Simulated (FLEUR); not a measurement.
A self-consistent single point of Te2Pt (P-3m1, 3 atoms in the cell) with FLEUR.

Level of theory: FLEUR with PBE, all-electron FLAPW (FLEUR), scalar-relativistic valence.

The change in words: lattice scaled by 0.98. Reference geometry:
```
CELL_PARAMETERS angstrom
      4.03564     0.00000     0.00000
     -2.01782     3.49497     0.00000
      0.00000     0.00000     5.46310
ATOMIC_POSITIONS crystal
  Te 0.66667 0.33333 0.75086
  Te 0.33333 0.66667 0.24914
  Pt 0.00000 0.00000 0.00000
```

Reference input (self-consistent single point, DFT, PBE, all-electron FLAPW (FLEUR), scalar-relativistic valence): Kmax = 4.2 1/bohr; GmaxXC = 14.7 1/bohr; xcFunctional = pbe; jspins = 1; l_soc = F; mode = hist; fermiSmearingEnergy = 0.00367493 Htr; mesh (inpgen div1-3) = 9 9 6; inpgen gamma flag = true; Gmax = 14.7 1/bohr; numbands = 0; maxIterBroyd = 15. This run's input differs from it in these lines:

```diff
@@ -3,5 +3,5 @@
 &input film=f /
-7.6262516181 -0.0000002460 0.0000000000
--3.8131255960 6.6045277599 0.0000000000
-0.0000000000 0.0000000000 10.3237627914
+7.4737267081 0.0000000977 0.0000000000
+-3.7368634387 6.4724371413 0.0000000000
+0.0000000000 0.0000000000 10.1172875356
 1.0
@@ -44,5 +44,5 @@
          <bravaisMatrix>
-            <row-1>    7.6262516181000004    -0.0000002460000000     0.0000000000000000</row-1>
-            <row-2>   -3.8131255959999999     6.6045277598999999     0.0000000000000000</row-2>
-            <row-3>    0.0000000000000000     0.0000000000000000    10.3237627914000001</row-3>
+            <row-1>    7.4737267081000001     0.0000000977000000     0.0000000000000000</row-1>
+            <row-2>   -3.7368634386999999     6.4724371413000004     0.0000000000000000</row-2>
+            <row-3>    0.0000000000000000     0.0000000000000000    10.1172875355999992</row-3>
          </bravaisMatrix>
```

Log, with long lists cut:

```
 Iteration:     1   Distance:      10.74223912 me/bohr^3
 Iteration:     2   Distance:       9.55958415 me/bohr^3
 Iteration:     3   Distance:       4.66558722 me/bohr^3
 Iteration:     4   Distance:       2.08006419 me/bohr^3
 Iteration:     5   Distance:       1.49201544 me/bohr^3
   [... 10 lines left out ...]
 Iteration:    16   Distance:       0.00008687 me/bohr^3
 Iteration:    17   Distance:       0.00004329 me/bohr^3
 Iteration:    18   Distance:       0.00001516 me/bohr^3
 Iteration:    19   Distance:       0.00000294 me/bohr^3
 Reset of history
 Run finished successfully
 Stop message:
   Structural relaxation: new displacements generated

[file out, last iteration]
             iter=     20
[...]
          total density-effective poten   -5.5062183844E+04
          total charge density-energy d   -7.0980552173E+02
 Updated energy parameters for spin:           1
[...]
 fermi energy and band-weighting factors:

[...]
FERMIE:
          first approx. to ef    (T=0)  :   0.386118 htr   (energy of the highest occ. eigenvalue)
          number of occ. states  (T=0)  :       1486
          first approx. to seigv (T=0)  : -25.474684 htr
          sum of weights of occ. states :  24.014403
          sum of semicore charge        :   0.000000 e
FERHIS:  Fermi-Energy by histogram:
          bandgap                     :   0.001340 htr
   [... lines left out ...]
          charge neutrality (T=0)     :   0.028807    (zero if the highest occ. eigenvalue is "entirely" occupied)
     EF_NEWTON:  Adjust Fermi-Energy by Newton-Method.
 Direct bandgap for spin            1 :    1.2276015939405638E-002  Htr
 ---->    free energy=                    -32040.5853857882 htr
   [... lines left out ...]
      extrapolation for T->0
 ---->    total electron energy=          -32040.5847132722 htr
 ***** TOTAL FORCES ON ATOMS *****
 TOTAL FORCE FOR ATOM TYPE=  1  X= -3.737   Y=  2.157   Z= -2.521
                       FX_TOT= 0.000000 FY_TOT= 0.000000 FZ_TOT=-0.020415
 TOTAL FORCE FOR ATOM TYPE=  2  X=  0.000   Y=  0.000   Z=  0.000
                       FX_TOT= 0.000000 FY_TOT= 0.000000 FZ_TOT= 0.000000
```

The run converged in 19 iterations. FLEUR gives forces in its relaxation mode, with a further iteration, so its stop message speaks of a relaxation. Against the reference run the free energy rises by 59.0 meV/atom and the largest force goes from 0.310 to 1.050 eV/Å.

The starting cell comes from a database of computed structures (which also holds hypothetical and non-ambient phases and stackings), without a prior relaxation at this level. Its lattice was rescaled by a random factor within 2.5 % of one. For this run, on top of that: lattice scaled by 0.98. Spin-orbit coupling is off. Spin polarisation is off. Values depend on the basis (sphere radii, cutoffs, local orbitals), which need not be converged. Forces in this geometry exceed 1 eV/Å. The log's line on a gap gives a spacing of levels on this mesh, which the program prints for metals too.

Cost on one core of a shared machine: roughly 7 min.
